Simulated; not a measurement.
A structure of bismuthene on bismuthene on bismuthene on bismuthene on bismuthene (facing atoms over hollows or bridges; bismuthene a predicted or substrate-bound sheet, here free) off equilibrium:

```xyz
10
Lattice="4.2788 0.0000 0.0000 -2.1394 3.7055 0.0000 0.0000 0.0000 40.1000" Properties=species:S:1:pos:R:3 pbc="T T T"
Bi     0.0000     2.4703     9.0000
Bi     2.1394     1.2352    10.7400
Bi     0.0000     0.0000    14.0900
Bi     0.0000     2.4703    15.8300
Bi     2.1394     1.2352    19.1800
Bi     4.2787     0.0000    20.9200
Bi     0.0000     2.4703    24.2700
Bi     2.1394     1.2352    26.0100
Bi     2.1394     3.7055    29.3600
Bi     0.0000     2.4703    31.1000
```

The numbers are results of PBE+D3(BJ) (plane waves to 420 eV, PAW), not measurements. Spin–orbit coupling is left out. Its k-point mesh 9×9×1, Fermi–Dirac width 0.01 eV. A dipole correction is on.

### Question
What forces act on the atoms (eV/Å, in the order given)?

### Answer
```csv
atom,Fx,Fy,Fz
Bi1,0.000,0.000,0.024
Bi2,0.000,0.000,0.195
Bi3,0.000,0.000,-0.101
Bi4,0.000,0.000,0.130
Bi5,0.000,0.000,-0.115
Bi6,0.000,0.000,0.115
Bi7,0.000,0.000,-0.130
Bi8,0.000,0.000,0.101
Bi9,0.000,0.000,-0.195
Bi10,0.000,0.000,-0.024
```
